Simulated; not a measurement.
Partial pair distribution functions of a relaxed model of amorphous Zn₂₄Sb₂₄, broadened by 0.06 Å; density 6.98 g/cm³. Calculation: PBE-D3(BJ), scalar-relativistic without spin-orbit coupling (plane waves to 420 eV, PAW).

Preparation: random packing, a CHGNet melt and quench, and a DFT relaxation. The hot cell started wider than the set density and was brought back towards it in steps. It is the lowest in DFT energy of 3 quenches. It is a model cell: composition and starting density were chosen by hand, and all elements were melted together. The geometry includes D3(BJ) dispersion. Its density started from a set value of 5.86 and ended at 6.98 g/cm³. The quench (nominally 53 K/ps over its main leg) was far faster than any real one, so the model tends to hold more defects than a real film. Values belong to this one cell and scatter from quench to quench. Volume and shape were free in the relaxation. Stress components on the final sampling reach 1.0 GPa. On a 2×2×2 Γ-centred mesh force components of up to 0.52 eV/Å stay, since the relaxation ran on one k-point at (1/4, 1/4, 1/4).

```json
[
 {"r (Å)": "2.30", "g Zn-Sb": "0.00", "g Zn-Zn": "0.00", "g Sb-Sb": "0.00"},
 {"r (Å)": "2.40", "g Zn-Sb": "0.00", "g Zn-Zn": "0.20", "g Sb-Sb": "0.00"},
 {"r (Å)": "2.50", "g Zn-Sb": "0.10", "g Zn-Zn": "2.15", "g Sb-Sb": "0.00"},
 {"r (Å)": "2.60", "g Zn-Sb": "1.70", "g Zn-Zn": "4.09", "g Sb-Sb": "0.00"},
 {"r (Å)": "2.70", "g Zn-Sb": "4.94", "g Zn-Zn": "3.06", "g Sb-Sb": "0.01"},
 {"r (Å)": "2.80", "g Zn-Sb": "5.37", "g Zn-Zn": "2.24", "g Sb-Sb": "0.27"},
 {"r (Å)": "2.90", "g Zn-Sb": "3.11", "g Zn-Zn": "1.14", "g Sb-Sb": "1.21"},
 {"r (Å)": "3.00", "g Zn-Sb": "1.48", "g Zn-Zn": "0.72", "g Sb-Sb": "1.97"},
 {"r (Å)": "3.10", "g Zn-Sb": "0.65", "g Zn-Zn": "0.37", "g Sb-Sb": "2.17"},
 {"r (Å)": "3.20", "g Zn-Sb": "0.66", "g Zn-Zn": "0.14", "g Sb-Sb": "1.20"},
 {"r (Å)": "3.30", "g Zn-Sb": "0.75", "g Zn-Zn": "0.02", "g Sb-Sb": "0.66"},
 {"r (Å)": "3.40", "g Zn-Sb": "0.70", "g Zn-Zn": "0.13", "g Sb-Sb": "0.84"},
 {"r (Å)": "3.50", "g Zn-Sb": "0.71", "g Zn-Zn": "0.26", "g Sb-Sb": "1.52"},
 {"r (Å)": "3.60", "g Zn-Sb": "0.51", "g Zn-Zn": "0.70", "g Sb-Sb": "1.46"},
 {"r (Å)": "3.70", "g Zn-Sb": "0.52", "g Zn-Zn": "0.76", "g Sb-Sb": "0.65"},
 {"r (Å)": "3.80", "g Zn-Sb": "0.71", "g Zn-Zn": "0.94", "g Sb-Sb": "0.54"},
 {"r (Å)": "3.90", "g Zn-Sb": "1.01", "g Zn-Zn": "1.14", "g Sb-Sb": "1.84"},
 {"r (Å)": "4.00", "g Zn-Sb": "1.14", "g Zn-Zn": "1.03", "g Sb-Sb": "1.83"},
 {"r (Å)": "4.10", "g Zn-Sb": "1.13", "g Zn-Zn": "0.89", "g Sb-Sb": "1.53"},
 {"r (Å)": "4.20", "g Zn-Sb": "1.18", "g Zn-Zn": "0.89", "g Sb-Sb": "1.12"},
 {"r (Å)": "4.30", "g Zn-Sb": "1.09", "g Zn-Zn": "1.13", "g Sb-Sb": "1.68"},
 {"r (Å)": "4.40", "g Zn-Sb": "1.10", "g Zn-Zn": "0.76", "g Sb-Sb": "1.59"},
 {"r (Å)": "4.50", "g Zn-Sb": "1.03", "g Zn-Zn": "1.14", "g Sb-Sb": "1.56"},
 {"r (Å)": "4.60", "g Zn-Sb": "0.94", "g Zn-Zn": "1.49", "g Sb-Sb": "1.51"},
 {"r (Å)": "4.70", "g Zn-Sb": "0.86", "g Zn-Zn": "1.35", "g Sb-Sb": "1.21"},
 {"r (Å)": "4.80", "g Zn-Sb": "0.83", "g Zn-Zn": "1.01", "g Sb-Sb": "0.93"},
 {"r (Å)": "4.90", "g Zn-Sb": "0.98", "g Zn-Zn": "0.55", "g Sb-Sb": "0.46"},
 {"r (Å)": "5.00", "g Zn-Sb": "0.93", "g Zn-Zn": "0.80", "g Sb-Sb": "0.42"},
 {"r (Å)": "5.10", "g Zn-Sb": "0.93", "g Zn-Zn": "0.79", "g Sb-Sb": "0.42"}
]
```

Within 3.12 Å each Zn has 3.79 Sb neighbours on average.
